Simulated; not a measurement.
**What uniaxial strain ε_zz = +2.00 % does to PbSe**

Base system: PbSe in the rock salt structure (space group Fm-3m, No. 225; a = 6.041 Å). Axes: x, y, z lie along the cube axes.

One thing is altered: the cell is stretched by 2.00 % along z with no lateral relaxation; the atoms relax in the strained cell.

Level of theory: LDA, PAW, cutoff 420 eV, no SOC. k-mesh 10×10×10 (Γ-centred); smearing 0.05 eV (Fermi–Dirac).

Volume per atom: 28.11 Å³ (base 27.55 Å³)
Space group: I4/mmm (No. 139) (base Fm-3m (No. 225))
Energy relative to the base (free energy F): +4.8 meV/atom
Pressure (mean of the normal stresses, compression positive): -1.0 GPa (base 0.0 GPa)
Band gap: 0.11 eV (base zero)
Gap character: direct at N
Valley order (the lowest conduction-band minima on the path, energy above the VBM, named in the base's zone): L along [1-11] 0.11 eV; a point along [1-10], about 0.6 Å⁻¹ from Γ 0.98 eV (base L along ⟨111⟩ 0.05 eV; a point along ⟨110⟩, about 0.6 Å⁻¹ from Γ 0.94 eV)
Stress (xx, yy, zz, yz, xz, xy; compression positive): (-0.2, -0.2, -2.6, 0.0, 0.0, 0.0) GPa (rough)

Cost of the whole job for the changed cell (relaxation, final SCF and bands): roughly 13 core-seconds.

Without a gap, meshes like the base's 10×10×10 leave anisotropic stresses uncertain by several tenths of a GPa, and small strain energies with them. Spin-orbit coupling, missing from the scalar runs, can matter with Pb. No phonon test of stability was made. The final runs are not spin-polarised. Gaps under 0.05 eV, about the width of the smearing, are given as zero. The zero or small gap of PbSe can change with the level of theory. Labels are those of the standard path for the cell's own space group.
